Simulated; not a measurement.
Abridged output:

```
Pseudopotential: Pb, paw, valence charge 14
Crystal: 1 atoms, lattice volume = 32.288 Å³
Basis set: ecut = 500 eV, 817 PW (Γ), exchange–correlation on 96×96×96 points (64 copies of the dense FFT grid, shifted against one another)
Bands: 11, of which v1, the nominal top of the filled ones, is band 7 counted from 1 (6 counted from 0)
Symmetry: 12 space group operations
k-points: 344 of 3375
Functional: x = r2scan, c = r2scan + rvv10(b = 11.95, C = 0.0093); τ floored in thin density (d = 2e-4 eV/Å³)
SCF iter   1: F=—  HF=-11919.493781 eV  |F-HF|=—  |Δ(HF+E_count)|=         —  Δρ=1.06e-2  dr2=2.46e-2  dr2_τ=9.72e-4  ethr=1.73e-4  ⟨swp⟩=1.3  Hψ=34141  notcnv=0
SCF iter   2: F=—  HF=-11919.506787 eV  |F-HF|=—  |Δ(HF+E_count)|=   1.30e-2  Δρ=7.31e-3  dr2=1.14e-2  dr2_τ=2.74e-4  ethr=1.73e-4  ⟨swp⟩=2.5  Hψ=5524  notcnv=0
SCF 1 converged in 8 iterations: F = -11919.516152 eV  dr2 = 1.25e-12
SCF converged after 8 iterations
Free energy (F): -11919.516152 eV
Internal energy: -11919.511288 eV  (E = F + TS)
E sigma→0 (E₀):  -11919.513720 eV
Entropy (-TS):   -0.004864 eV (-4.864 meV/atom)
Fermi energy:    9.954385 eV
--- Forces (eV/Å), atoms counted from 1 ---
  atom   1  Pb    -0.00000000    -0.00000000     0.00000000
--- Stress (GPa, compression-positive) ---
        0.004463       0.000000       0.000000
        0.000000       0.004463       0.000000
        0.000000       0.000000       0.008452
  P = ⅓ Tr σ = 0.0058 GPa (0.058 kbar)
```

What was computed, and what are the main results?

Pb, 1 atom in the cell, with plane-wave PAW DFT at the r2SCAN+rVV10 level (500 eV), scalar-relativistic without spin-orbit coupling, earlier PAW set. The last SCF converged to F = -11919.516152 eV, or -11919.5162 eV per atom, at a pressure of 0.01 GPa. The total energy compares only with runs of the same code, potentials and settings.

Stability against distortions was not tested. The cell was made from Bi by this change: Bi → Pb; the result is a model cell. Pb changed shape or symmetry markedly on relaxing and may have left the parent's structure type. This is not the structure that Pb has at room temperature and ambient pressure.
